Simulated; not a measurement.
Consider the following.

```
AlHO2
1.0
    2.85843     0.03111    -0.01264
    0.04596     4.14736    -0.00021
   -0.02096    -0.00024     4.76442
Al H O
2 2 4
Direct
  0.50080   0.26800   0.49225
  0.99827   0.73193   0.99225
  0.49776   0.21366   0.97959
  0.00298   0.78639   0.47963
  0.99793   0.50595   0.64649
  0.50202   0.49406   0.14653
  0.00222   0.99528   0.34707
  0.49801   0.00474   0.84701
```

No spin polarisation.

The values are results of PBEsol/PAW, without spin-orbit coupling, not measurements. Settings: 12×8×7 k-points, 0.05 eV Fermi–Dirac smearing.

Task: Estimate the pressure (mean of the normal stresses, compression positive).

Result: -1.11 GPa.

Task: What is the computed space group?

Result: P1 (No. 1).

The cells carry an imposed strain or load. Whether these cells are dynamically stable was not tested. The cell was made from AlHO₂ (space group Pmn2_1, No. 31) by this change: strain tensor (xx, yy, zz, yz, xz, xy) = (+0.62, −1.18, +1.17, −0.01, −0.45, +1.10) %.
